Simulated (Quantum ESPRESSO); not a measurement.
Output of a Quantum ESPRESSO run (abridged):

```
     G-vector sticks info
     --------------------
     sticks:   dense  smooth     PW     G-vecs:    dense   smooth      PW
     Sum         739     739    221                12695    12695    2123

     bravais-lattice index     =            3
     lattice parameter (alat)  =       6.6149  a.u.
     unit-cell volume          =     144.7257 (a.u.)^3
     number of atoms/cell      =            1
     number of atomic types    =            1
     number of electrons       =         3.00
     number of Kohn-Sham states=            6
     kinetic-energy cutoff     =      75.0000  Ry
     charge density cutoff     =     300.0000  Ry
     scf convergence threshold =      1.0E-09
     mixing beta               =       0.3000
     number of iterations used =            8  plain     mixing
     Exchange-correlation= PBESOL
                           (   1   4  10   8   0   0   0)

     crystal axes: (cart. coord. in units of alat)
               a(1) = (   0.500000   0.500000   0.500000 )
               a(2) = (  -0.500000   0.500000   0.500000 )
               a(3) = (  -0.500000  -0.500000   0.500000 )

     reciprocal axes: (cart. coord. in units 2 pi/alat)
               b(1) = (  1.000000  0.000000  1.000000 )
               b(2) = ( -1.000000  1.000000  0.000000 )
               b(3) = (  0.000000 -1.000000  1.000000 )

     ./Li.upf
     Pseudo is Norm-conserving, Zval =  3.0
     Using radial grid of 1944 points,  4 beta functions with:

     atomic species   valence    mass     pseudopotential
     Li                3.00     6.94000     Li( 1.00)

     48 Sym. Ops., with inversion, found

   Cartesian axes

     site n.     atom                  positions (alat units)
         1        Li     tau(   1) = (   0.0000000   0.0000000   0.0000000  )

     number of k points=    84  Gaussian smearing, width (Ry)=  0.0073
                       cart. coord. in units 2pi/alat
        k(    1) = (   0.0000000   0.0000000   0.0000000), wk =   0.0009103
        k(    2) = (   0.0000000  -0.0769231   0.0769231), wk =   0.0109240
        k(    3) = (   0.0000000  -0.1538462   0.1538462), wk =   0.0109240
   [... 81 lines left out ...]

     Dense  grid:    12695 G-vectors     FFT dimensions: (  32,  32,  32)

     Initial potential from superposition of free atoms

     starting charge       2.9952, renormalised to       3.0000

     Self-consistent Calculation

     iteration #  1     ecut=    75.00 Ry     beta= 0.30
     Davidson diagonalization with overlap
     ethr =  1.00E-02,  avg # of iterations =  6.5

     Threshold (ethr) on eigenvalues was too large:
     Diagonalizing with lowered threshold

     Davidson diagonalization with overlap
     ethr =  9.97E-06,  avg # of iterations =  5.3

     total energy              =     -14.30858646 Ry
     estimated scf accuracy    <       0.00029345 Ry

     iteration #  2     ecut=    75.00 Ry     beta= 0.30
     Davidson diagonalization with overlap
     ethr =  9.78E-06,  avg # of iterations =  1.0

     total energy              =     -14.30851863 Ry
     estimated scf accuracy    <       0.00013253 Ry

     iteration #  3     ecut=    75.00 Ry     beta= 0.30
     Davidson diagonalization with overlap
     ethr =  4.42E-06,  avg # of iterations =  1.0

     total energy              =     -14.30852724 Ry
     estimated scf accuracy    <       0.00000114 Ry

   [... 2 blocks of this kind left out ...]

     iteration #  6     ecut=    75.00 Ry     beta= 0.30
     Davidson diagonalization with overlap
     ethr =  7.20E-11,  avg # of iterations =  2.0

     total energy              =     -14.30852735 Ry
     estimated scf accuracy    <          9.1E-09 Ry

     iteration #  7     ecut=    75.00 Ry     beta= 0.30
     Davidson diagonalization with overlap
     ethr =  7.20E-11,  avg # of iterations =  1.8

     End of self-consistent calculation

          k = 0.0000 0.0000 0.0000 (  1553 PWs)   bands (ev):

   -45.2745  -2.7128  14.8819  14.8819  14.8819  19.4498

          k = 0.0000-0.0769 0.0769 (  1557 PWs)   bands (ev):

   -45.2735  -2.6031  14.1340  14.3546  14.6927  18.0514

   [... 82 blocks of this kind left out ...]

     the Fermi energy is     0.8334 ev

!    total energy              =     -14.30852735 Ry
     estimated scf accuracy    <          3.1E-13 Ry
     smearing contrib. (-TS)   =      -0.00016375 Ry
     internal energy E=F+TS    =     -14.30836360 Ry

     The total energy is F=E-TS. E is the sum of the following terms:
     one-electron contribution =      -9.74071671 Ry
     hartree contribution      =       3.61635437 Ry
     xc contribution           =      -3.23261055 Ry
     ewald contribution        =      -4.95139072 Ry

     convergence has been achieved in   7 iterations

     Forces acting on atoms (cartesian axes, Ry/au):

     atom    1 type  1   force =     0.00000000    0.00000000    0.00000000

     Total force =     0.000000     Total SCF correction =     0.000000

          total   stress  (Ry/bohr**3)                   (kbar)     P=       -7.46
  -0.00005073  -0.00000000  -0.00000000           -7.46       -0.00       -0.00
  -0.00000000  -0.00005073   0.00000000           -0.00       -7.46        0.00
  -0.00000000   0.00000000  -0.00005073           -0.00        0.00       -7.46

   JOB DONE.
```

Task: Reconstruct the input of this run.

Result: Other spellings and defaults could give the same log, and not every line can be read from it. The input that was run (DFT, PBEsol, plane waves, PseudoDojo standard norm-conserving (PBESOL) pseudopotentials):

```fortran
&CONTROL
 calculation = 'scf',
 prefix = 'li',
 outdir = './tmp',
 pseudo_dir = './',
 tprnfor = .true.,
 tstress = .true.,
/
&SYSTEM
 ibrav = 3,
 A = 3.50047000,
 nat = 1,
 ntyp = 1,
 ecutwfc = 75,
 occupations = 'smearing',
 smearing = 'gaussian',
 degauss = 0.0073499,
/
&ELECTRONS
 conv_thr = 1.0d-9,
 mixing_beta = 0.3,
/
ATOMIC_SPECIES
Li     6.9400  Li.upf
ATOMIC_POSITIONS {crystal}
Li    0.00000000    0.00000000    0.00000000
K_POINTS {automatic}
13 13 13  0 0 0
```

The starting cell has typed, rounded lattice constants, without a prior relaxation at this level. Its lattice was rescaled by up to half a per cent.
